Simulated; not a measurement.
The parent structure is NbN in the rock salt structure (space group Fm-3m, No. 225; a = 4.380 Å).

The other end (x = 1) is VN in the rock salt structure (space group Fm-3m, No. 225): 8.45 Å³/atom, gap zero.

Calculations: PBEsol, PAW, 420 eV (no SOC).

One thing is altered: a fraction x = 0.333 of the Nb sites is given to V, ordered in a cell of 6 atoms (starting symmetry Immm) and fully relaxed.

Tabulated Pauling electronegativity and covalent radius: Nb 1.60, 1.64 Å; V 1.63, 1.53 Å.

Starting cell:

```yaml
crystal:
  lattice:
    - [0.00000, -2.14131, -2.14131]
    - [-4.28262, 0.00000, 0.00000]
    - [2.14131, 4.28262, -2.14131]
  atoms:
    - { symbol: N, position: [0.00000, 0.00000, 0.00000] }
    - { symbol: N, position: [0.33333, 0.33333, 0.66667] }
    - { symbol: N, position: [0.66667, 0.66667, 0.33333] }
    - { symbol: Nb, position: [0.00000, 0.50000, 0.00000] }
    - { symbol: Nb, position: [0.33333, 0.83333, 0.66667] }
    - { symbol: V, position: [0.66667, 0.16667, 0.33333] }
```

Task: How does this affect the mixing energy and deviation of the volume from the linear?

Result: The mixing energy is +0.02 eV/atom (to 0.01 eV only: unlike meshes or grids); the deviation of the volume from the linear (Vegard-type) interpolation amounts to +0.8 %.

The magnetic state is the one reached from the starting moments; the real material's order can differ, and small cells can't hold many antiferromagnetic ones. These are small ordered cells, not random alloys; other orderings at the same x differ. Whether these cells are dynamically stable was not tested. Nb2VN3 ended with a net moment of 0.85 µB per cell of 6 atoms, while the final runs of NbN and VN were not spin-polarised (VN's starting moment died away); another magnetic solution may exist.
